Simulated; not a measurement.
Cost and result by functional for the adsorption energy of CO on the 1x1 (100) surface of monoclinic ZrO2 (cut with top plane 2 O), one in a 1x1 cell, started at the site 'bridge O-O (span 5.4 Å)', in the program (plane waves, PAW). Single points on the PBE structure, on one kind of machine; costs are rough ratios of the slab run's core time (references not counted) to the cheapest single point. r2SCAN's cost holds its higher cutoff (500 against 420 eV). Differences are taken against HSE06 for comparison alone: no measured value is at hand, so the table doesn't rank accuracy. HSE06 ran on a coarser k-mesh, which lowers its cost and may carry part of its shift.

Host crystal: monoclinic ZrO2, with a band gap (PBE, scalar-relativistic without spin-orbit coupling).

Slab: 26 atoms, 9.4 Å thick at the start under the adsorbate (thin: gaps and levels are the slab's own); k 4x4x1, smearing 0.01 eV, dipole-corrected; 12 atoms held, the rest relaxed; no symmetry held; no spin, no spin-orbit, no U, no dispersion correction. At the end it is bonded to Zr. In PBE it is, or lies within 0.03 eV of, the lowest of the starts that converged. These notes are the PBE run's. Adsorption energies are against CO(g). A negative adsorption energy means that the adsorbate is more stable on the surface than in its reference.

| functional | relative cost | adsorption energy (eV) | less HSE06 (eV) |
|---|---|---|---|
| RPBE | 1 | -0.27 | 0.18 |
| r2SCAN | 2 | -0.58 | -0.12 |
| HSE06 | 20 | -0.45 | 0.00 |
| PBE (the relaxed run's value) | – | -0.46 | -0.01 |

The values span 0.31 eV, while the single points' costs differ by a factor of roughly 20. Differences are of unrounded values.

The program is an electronic-structure code.
